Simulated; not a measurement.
Start from AgI in the zinc blende structure (space group F-43m, No. 216; a = 6.628 Å). Axes: x, y, z lie along the cube axes.

Level of theory: PBE, PAW, cutoff 420 eV, no spin-orbit coupling.

For the base:

The smallest direct gap is 1.34 eV and the band gap is 1.34 eV. The shortest interatomic distance is 2.870 Å.

One thing is altered: a free-standing slab of 1 layer (2 atoms, 2 a layer) is cut normal to [110], with 15 Å of vacuum and the in-plane cell held at bulk.

How does this affect the gap character?

The gap character comes out as indirect, Z → Γ.

Estimate the effect on the smallest direct gap.

The smallest direct gap rises by 1.372 eV to 2.72 eV.

What happens to the band gap?

The band gap grows by 1.36 eV, from 1.34 eV to 2.70 eV.

What does the calculation give for the shortest interatomic distance after the change?

The shortest interatomic distance decreases by 0.2495 Å to 2.621 Å.

With I present, leaving out spin-orbit coupling can change the band edges. Stability against distortions was not tested. Labels are those of the standard path for the cell's own space group.
